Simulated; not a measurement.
Quartz-high SiO2 (high-temperature phase), treated with PBE-D4 (plane waves, PAW).

Settings: plane-wave cutoff 500 eV, scalar-relativistic PAW data made under PBE.

Computed at the level's own relaxed cell.

Q: Estimate the volume per atom, lattice constant a and c axis length that the calculation returns.

A: 
* **volume per atom**: 13.92 Å³/atom
* **lattice constant a**: 5.092 Å
* **c axis length**: 5.581 Å

Note: symmetry holds this phase in the static calculation, where it need not be a minimum; held by symmetry at 0 K, a high-temperature phase can be a saddle point; the volume lies 5 % above that of the published cell.

Computed values are for the static lattice.
